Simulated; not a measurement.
**A computed series for Ge: response to strain**

The parent structure is Ge (space group P6_3/mmc, No. 194; a = 4.067 Å, c = 13.336 Å; a cell from a computed database, its experimental status unchecked). Axes: x lies along a and z along c of the hexagonal cell.

Strains are applied to the cell and any free atomic positions relax; under biaxial strain the out-of-plane vector relaxes too.

Calculations: PBE, PAW, 420 eV (no SOC), earlier PAW set.

Notes on the quantities. pressure: mean of the normal stresses, compression positive; energy relative to the base: free energy F.

| case | shortest interatomic distance | pressure | energy relative to the base |
|---|---|---|---|
| base | 2.487 Å | 0.0 GPa | 0 meV/atom |
| biaxial strain +1.99 %, plane normal [001], relaxed out of plane | 2.493 Å | ? | – |
| biaxial strain +4.69 %, plane normal [001], relaxed out of plane | 2.500 Å | -3.7 GPa | – |
| uniaxial strain ε_xx = −2.23 % | 2.467 Å | 1.4 GPa | +4.7 meV/atom |
| uniaxial strain ε_xx = +3.73 % | 2.501 Å | -1.9 GPa | +12 meV/atom |
| uniaxial strain ε_yy = −3.89 % | 2.442 Å | 2.6 GPa | +15 meV/atom |
| uniaxial strain ε_yy = +2.28 % | 2.496 Å | -1.2 GPa | +4.5 meV/atom |
| uniaxial strain ε_zz = −0.64 % | ? | 0.4 GPa | ? |
| tensor shear ε_xz = −0.32 % | 2.487 Å | 0.0 GPa | +0.1 meV/atom |

**Question.** Complete the table.

**Answer.** 
- biaxial strain +1.99 %, plane normal [001], relaxed out of plane, pressure: -1.8 GPa
- uniaxial strain ε_zz = −0.64 %, shortest interatomic distance: 2.477 Å
- uniaxial strain ε_zz = −0.64 %, energy relative to the base: +0.4 meV/atom

A case with no gap was solved on a k-mesh chosen for an insulator, which is coarse for it. No phonon test of stability was made. This is not the structure that Ge has at room temperature and ambient pressure.
